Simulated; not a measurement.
**Ti: response to strain**

Base system: Ti in the hcp (Mg type) structure (space group P6_3/mmc, No. 194).

```yaml
crystal:
  lattice:
    - [2.93591, 0.00000, 0.00000]
    - [-1.46796, 2.54258, 0.00000]
    - [0.00000, 0.00000, 4.63642]
  atoms:
    - { symbol: Ti, position: [0.33333, 0.66667, 0.75000] }
    - { symbol: Ti, position: [0.66667, 0.33333, 0.25000] }
```

Cartesian axes are those of the cell as printed.

Strains are applied to the cell and any free atomic positions relax; under biaxial strain the out-of-plane vector relaxes too.

All numbers come from r2SCAN/PAW, spin-orbit coupling left out.

Notes on the quantities. pressure: mean of the normal stresses, compression positive.

```csv
variant,pressure,shortest interatomic distance
base,0.0 GPa,5.427 bohr
"biaxial strain −4.16 %, plane normal [001], relaxed out of plane",6.6 GPa,…
"biaxial strain −3.64 %, plane normal [001], relaxed out of plane",5.7 GPa,…
"biaxial strain −2.07 %, plane normal [001], relaxed out of plane",3.2 GPa,5.433 bohr
"biaxial strain +3.48 %, plane normal [001], relaxed out of plane",-4.5 GPa,5.403 bohr
"biaxial strain +3.79 %, plane normal [001], relaxed out of plane",…,5.401 bohr
"biaxial strain +4.66 %, plane normal [001], relaxed out of plane",-5.7 GPa,5.394 bohr
isotropic strain +4.84 %,-12.9 GPa,5.690 bohr
uniaxial strain ε_yy = +0.21 %,-0.2 GPa,5.425 bohr
tensor shear ε_xy = +0.89 %,0.0 GPa,5.410 bohr
```

Problem. Complete the table.

Solution. 
- biaxial strain −4.16 %, plane normal [001], relaxed out of plane, shortest interatomic distance: 5.317 bohr
- biaxial strain −3.64 %, plane normal [001], relaxed out of plane, shortest interatomic distance: 5.346 bohr
- biaxial strain +3.79 %, plane normal [001], relaxed out of plane, pressure: -4.9 GPa

Without a gap, meshes like the base's 18×18×10 leave anisotropic stresses uncertain by several tenths of a GPa, and small strain energies with them. Whether these cells are dynamically stable was not tested. The final runs are not spin-polarised.
